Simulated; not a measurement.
Consider a 20-atom cell of Bi2(Te,Se)3 started in the tetradymite structure, site fractions Te 0.667, Se 0.333, short-range order -0.12 in the first shell of the mixed sites (0 is random, a negative value favours unlike neighbours), space group C2 at the end. Its start:

```xyz
20
Lattice="8.6933 0.0000 0.0000 -4.3467 7.5286 0.0000 0.0000 -2.5095 10.0111" Properties=species:S:1:pos:R:3 pbc="T T T"
Bi     0.0000     2.5095     2.0022
Bi    -2.1733     6.2739     2.0022
Bi     4.3467     2.5095     2.0022
Bi     2.1733     6.2739     2.0022
Bi     0.0000     2.5095     8.0089
Bi     2.1733    -1.2548     8.0089
Bi     4.3467     2.5095     8.0089
Bi     6.5200    -1.2548     8.0089
Te     4.3467     5.0191    10.0111
Te     6.5200     3.7643     0.0000
Te     4.3467     0.0000     0.0000
Te     2.1733     3.7643     0.0000
Te     0.0000     0.0000     6.3370
Te    -2.1733     3.7643     6.3370
Se     4.3467     0.0000     6.3370
Se     2.1733     3.7643     6.3370
Se     0.0000     5.0191     3.6741
Te     2.1733     1.2548     3.6741
Te     4.3467     5.0191     3.6741
Se     6.5200     1.2548     3.6741
```

The mixing enthalpy is taken against the end members in the tetradymite type, relaxed in the same cell and mesh. In this cell all the selenium sits in the outer chalcogen layers and the central layer of each quintuple layer is pure tellurium. Real Bi2Te2Se prefers selenium in the central layer, so this is a hypothetical, unfavourable arrangement, and its mixing enthalpy doesn't stand for the stable compound.

Method: PBE+D3(BJ) (plane waves to 420 eV, PAW). Scalar-relativistic, without spin–orbit coupling; with elements this heavy it can move edges by tenths of an eV. Its k-point mesh 3×3×3, Fermi–Dirac width 0.01 eV.

```json
[
 {"end member": "Bi2Te3", "weight": "0.667", "volume per atom (Å³)": "33.77", "PBE gap (eV)": "0.29"},
 {"end member": "Bi2Se3", "weight": "0.333", "volume per atom (Å³)": "28.20", "PBE gap (eV)": "0.18"}
]
```

Predict the alloy's volume, bond lengths, mixing enthalpy and gap.

The volume per atom comes out as 31.89 Å³ and the Bi–Te bonds comes out as 3.174 Å on average, from 3.046 to 3.264 (36). The Bi–Se bonds comes out as 2.891 Å on average, from 2.881 to 2.898 (12). The mixing enthalpy per site of the mixed sublattice comes out as 33 meV. The departure of the mean lattice parameter from Vegard's line is under 0.15 %, inside the noise of the relaxations and the PBE gap over the mesh and listed points off it is 0.25 eV.
